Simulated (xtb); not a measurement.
xtb 6.7.1, GFN1-xTB: W(NMe)(F)(NMe2)3 (C[N]=[W]([F])([N](C)C)([N](C)C)[N](C)C), 34 atoms. The geometry is a generated start, not checked to be a minimum at this level.

```yaml
run_flags: --grad
method: GFN1-xTB
"--acc": 1 (default)
"--etemp (K)": 300 (default)
basis_functions: 100
valence_electrons: 82
```

Charge 0 and multiplicity 1 are set for this test and not shown to be the ground state.

One run each on 1 thread. Values of broydamp tried: 0.02, 0.05, 0.1, 0.2, 0.4 (default), 0.6, 0.8, 1.

Question: How does the count of SCC iterations change with broydamp, and where is it least?

Answer: Fewest SCC iterations, within one of each other: 0.2 with 12, 0.4 (default) with 11, 0.6 with 12. The count rises to 20 at 0.02. All converge to one solution.

```
broydamp       SCC iterations            end
-------------  --------------  -------------
0.02                       20  same solution
0.05                       17  same solution
0.1                        15  same solution
0.2                        12  same solution
0.4 (default)              11  same solution
0.6                        12  same solution
0.8                        13  same solution
1                          14  same solution
```
